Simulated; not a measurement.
Start of a relaxation of GaN-ML on GaN-ML (facing Ga atop Ga and N atop N, which symmetry holds and which is mostly a maximum against sliding; GaN-ML a predicted or substrate-bound sheet, here free):

```xyz
4
Lattice="3.2070 0.0000 0.0000 -1.6035 2.7774 0.0000 0.0000 0.0000 21.3500" Properties=species:S:1:pos:R:3 pbc="T T T"
Ga     0.0000     1.8516     9.0000
N      1.6035     0.9258     9.0000
Ga     0.0000     1.8516    12.3500
N      1.6035     0.9258    12.3500
```

These are PBE (plane waves to 420 eV, PAW) values and carry that method's errors. No spin–orbit coupling. Its k-point mesh 12×12×1, Fermi–Dirac width 0.01 eV. A dipole correction is on.

Without a dispersion term the force test is met over a range of spacings. Held fixed: the whole cell; free forces relaxed under 0.012 eV/Å.

Q: What does it relax into, and how much energy is released?

A: The energy falls by 0.161 eV, and the end has space group P-6m2, which the start had and the run cannot lower; the largest move of an atom within the cell is 0.832 Å (N2).

```xyz
4
Lattice="3.2070 0.0000 0.0000 -1.6035 2.7774 0.0000 0.0000 0.0000 21.3500" Properties=species:S:1:pos:R:3 pbc="T T T"
Ga     0.0000     1.8516     8.1691
N      1.6035     0.9258     8.1683
Ga     0.0000     1.8516    13.1809
N      1.6035     0.9258    13.1817
```
